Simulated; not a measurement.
# Alloy series in MgS

Base system: MgS in the rock salt structure (space group Fm-3m, No. 225).

```
CELL_PARAMETERS angstrom
      0.00000     2.60157     2.60157
      2.60157     0.00000     2.60157
      2.60157     2.60157     0.00000
ATOMIC_POSITIONS crystal
  S  0.00000 0.00000 0.00000
  Mg 0.50000 0.50000 0.50000
```

The other end (x = 1) is MgSe in the rock salt structure (space group Fm-3m, No. 225): 20.48 Å³/atom, gap 2.48 eV.

Se replaces a fraction x of S; each row is one arrangement (x, atoms in the cell, starting space group or random), fully relaxed.

Calculations: plane-wave PAW DFT at the r2SCAN level (unnamed code 500 eV), no spin-orbit coupling.

| variant | band gap | density |
|---|---|---|
| base | 3.46 eV | 2.66 g/cm³ |
| x(Se) = 0.333, 6 atoms, Immm | [?] | 3.22 g/cm³ |
| x(Se) = 0.333, 6 atoms, I4/mmm | 3.09 eV | 3.22 g/cm³ |
| x(Se) = 0.5, 8 atoms, Pmmn | [?] | 3.48 g/cm³ |
| x(Se) = 0.667, 6 atoms, I4/mmm | 2.77 eV | 3.72 g/cm³ |
| x(Se) = 0.667, 6 atoms, Immm | 2.68 eV | 3.73 g/cm³ |
| x(Se) = 0.75, 8 atoms, P4/mmm | 2.64 eV | 3.84 g/cm³ |
| x(Se) = 0.75, 8 atoms, Cmmm | 2.51 eV | 3.85 g/cm³ |

Fill in the withheld entries from the trend.


- x(Se) = 0.333, 6 atoms, Immm, band gap: 2.97 eV
- x(Se) = 0.5, 8 atoms, Pmmn, band gap: 2.63 eV

These are small ordered cells, not random alloys; other orderings at the same x differ. No phonon test of stability was made.
